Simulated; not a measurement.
A structure of (Hf,Ce)O2 alloy cell CeHfO4 (polar orthorhombic (Pca2_1) start) off equilibrium:

```xyz
24
Lattice="5.4475 0.0008 0.0000 0.0015 10.5095 0.0000 0.0000 0.0000 5.2752" Properties=species:S:1:pos:R:3 pbc="T T T"
Ce     2.8988     3.9001     1.3662
Ce     2.8996     9.1548     1.3662
Hf     5.2740     3.8032     3.9760
Hf     5.2748     9.0580     3.9760
Ce     2.5494     1.3554     4.0038
Ce     2.5501     6.6102     4.0038
Hf     0.1742     1.4523     1.3384
Hf     0.1749     6.7070     1.3384
O      4.7736     5.0088     0.5444
O      4.7744    10.2636     0.5444
O      3.4592     4.7188     3.3989
O      3.4600     9.9735     3.3989
O      0.6746     0.2467     3.1820
O      0.6753     5.5014     3.1820
O      1.9890     0.5367     0.7613
O      1.9897     5.7915     0.7613
O      1.3278     2.7854     2.6644
O      1.3285     8.0402     2.6644
O      1.2099     2.8592     0.0143
O      1.2107     8.1139     0.0143
O      4.1204     2.4701     0.0268
O      4.1211     7.7248     0.0268
O      4.2383     2.3963     2.6519
O      4.2390     7.6511     2.6519
```

Level of theory: PBE (plane waves to 420 eV, PAW). Spin–orbit coupling is left out; the runs are not spin-polarised; cerium has no Hubbard term. Its k-point mesh 4×2×4, Fermi–Dirac width 0.01 eV.

Q: What forces act on the atoms (eV/Å, in the order given), and what is the pressure?

A: 
```csv
atom,Fx,Fy,Fz
Ce1,-0.113,-0.022,0.059
Ce2,-0.113,-0.022,0.059
Hf3,0.240,-0.065,0.080
Hf4,0.240,-0.065,0.080
Ce5,0.113,0.022,0.059
Ce6,0.113,0.022,0.059
Hf7,-0.240,0.065,0.080
Hf8,-0.240,0.065,0.080
O9,-0.072,-0.053,-0.081
O10,-0.072,-0.053,-0.081
O11,-0.016,-0.001,-0.008
O12,-0.016,-0.001,-0.008
O13,0.072,0.053,-0.081
O14,0.072,0.053,-0.081
O15,0.016,0.001,-0.008
O16,0.016,0.001,-0.008
O17,0.114,0.056,0.016
O18,0.114,0.056,0.016
O19,-0.015,0.000,-0.066
O20,-0.015,0.000,-0.066
O21,-0.114,-0.056,0.016
O22,-0.114,-0.056,0.016
O23,0.015,0.000,-0.066
O24,0.015,0.000,-0.066
```

Pressure: 2.26 GPa.
